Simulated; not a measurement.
# fcc Ag (1 1 1) on corundum (0 0 1) (film strained to the substrate, started from cuts of the bulks and a machine-learned relaxation; slabs Al12O18 and Ag12, both on their bulk formulas)

A periodic stack without vacuum, fcc Ag (1 1 1) on corundum (0 0 1) (film strained to the substrate, started from cuts of the bulks and a machine-learned relaxation; slabs Al12O18 and Ag12, both on their bulk formulas): substrate slab Al12O18, film Ag12, surface cells [[1, 0], [0, 1]] and [[-1, 2], [-1, -1]], film strained by -5.4 and -5.4 %, outermost planes Al/Al and Ag/Ag as cut, which leaves the oxide slab stoichiometric, with a single Al layer outermost on each side.

The start was prepared with a machine-learned potential, and the result is one local minimum, with the in-plane cell held and forces under 0.04 eV/Å; the film can end far from its bulk form.

Calculation: PBE (plane waves to 420 eV, PAW). Scalar-relativistic, without spin–orbit coupling; the runs are not spin-polarised; PBE gaps are too small against experiment. Its k-point mesh 6×6×1, Fermi–Dirac width 0.05 eV.

| Property | Result |
|---|---|
| interface area | 20.0 Å² |
| period | 24.05 Å |
| heights between the nearest atoms of the two slabs at the two interfaces | 2.44 and 2.44 Å |
| Ag–Al contacts across the interfaces within 1.22 times the sum of covalent radii | 6, mean 2.92 Å |

```yaml
crystal:
  lattice:
    - [4.80698, 0.00135, -0.13060]
    - [-2.40234, 4.16296, 0.15052]
    - [1.50163, 0.87650, 24.04176]
  atoms:
    - { symbol: Al, position: [0.93379, 0.02171, 0.12427] }
    - { symbol: Al, position: [0.62259, 0.37639, 0.05967] }
    - { symbol: Al, position: [0.27093, 0.69214, 0.11308] }
    - { symbol: Al, position: [0.57416, 0.32964, 0.20159] }
    - { symbol: O, position: [0.62591, 0.02470, 0.07562] }
    - { symbol: O, position: [0.26169, 0.36221, 0.07555] }
    - { symbol: O, position: [0.56379, 0.67656, 0.16571] }
    - { symbol: O, position: [0.25126, 0.98384, 0.16570] }
    - { symbol: O, position: [0.94405, 0.36387, 0.16570] }
    - { symbol: O, position: [0.96335, 0.72643, 0.07566] }
    - { symbol: Al, position: [0.53623, 0.29289, 0.31308] }
    - { symbol: Al, position: [0.23396, 0.65622, 0.22203] }
    - { symbol: Al, position: [0.87684, 0.96668, 0.29171] }
    - { symbol: Al, position: [0.17913, 0.60337, 0.38277] }
    - { symbol: O, position: [0.24985, 0.31233, 0.25702] }
    - { symbol: O, position: [0.86177, 0.61687, 0.25701] }
    - { symbol: O, position: [0.16321, 0.94724, 0.34778] }
    - { symbol: O, position: [0.85872, 0.25463, 0.34776] }
    - { symbol: O, position: [0.55130, 0.64269, 0.34777] }
    - { symbol: O, position: [0.55433, 0.00494, 0.25704] }
    - { symbol: Al, position: [0.14199, 0.56735, 0.49171] }
    - { symbol: Al, position: [0.83888, 0.92993, 0.40321] }
    - { symbol: Al, position: [0.47920, 0.23783, 0.48053] }
    - { symbol: Al, position: [0.79034, 0.88313, 0.54517] }
    - { symbol: O, position: [0.84912, 0.58294, 0.43909] }
    - { symbol: O, position: [0.46889, 0.89559, 0.43908] }
    - { symbol: O, position: [0.78695, 0.23473, 0.52916] }
    - { symbol: O, position: [0.44950, 0.53310, 0.52917] }
    - { symbol: O, position: [0.15117, 0.89734, 0.52920] }
    - { symbol: O, position: [0.16177, 0.27573, 0.43909] }
    - { symbol: Ag, position: [0.08995, 0.85016, 0.64686] }
    - { symbol: Ag, position: [0.42481, 0.51713, 0.64698] }
    - { symbol: Ag, position: [0.75716, 0.18283, 0.64676] }
    - { symbol: Ag, position: [0.05471, 0.48013, 0.75080] }
    - { symbol: Ag, position: [0.38832, 0.14692, 0.75086] }
    - { symbol: Ag, position: [0.72148, 0.81351, 0.75069] }
    - { symbol: Ag, position: [0.02027, 0.11105, 0.85395] }
    - { symbol: Ag, position: [0.35387, 0.77767, 0.85406] }
    - { symbol: Ag, position: [0.68688, 0.44433, 0.85410] }
    - { symbol: Ag, position: [0.98510, 0.74101, 0.95762] }
    - { symbol: Ag, position: [0.31968, 0.40801, 0.95807] }
    - { symbol: Ag, position: [0.65280, 0.07583, 0.95787] }
```
